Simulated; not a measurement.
Here is the system:

```
Li2S
1.0
    3.91348     0.00000     0.00000
    0.00000     3.91348     0.00000
    1.95674    -1.95674     2.89359
Li S
2 1
Cartesian
  3.91348   1.95674   1.44679
  1.95674   0.00000   1.44679
  0.00000   0.00000   0.00000
```

No spin polarisation.

All numbers come from PBE (PAW; 420 eV plane waves; no spin-orbit coupling). Γ-centred 10×10×10 mesh, Fermi–Dirac width 0.05 eV.

Task: Predict the band gap and in-plane stress.

Result: The band gap is 3.24 eV and the mean in-plane stress (compression positive) comes out as +3.1 GPa.

The cells carry an imposed strain or load. Stability against distortions was not tested. The cell was made from Li$_{2}$S in the anti-fluorite structure (space group Fm-3m, No. 225) by this change: biaxial strain −3.00 %, plane normal [001], relaxed out of plane.
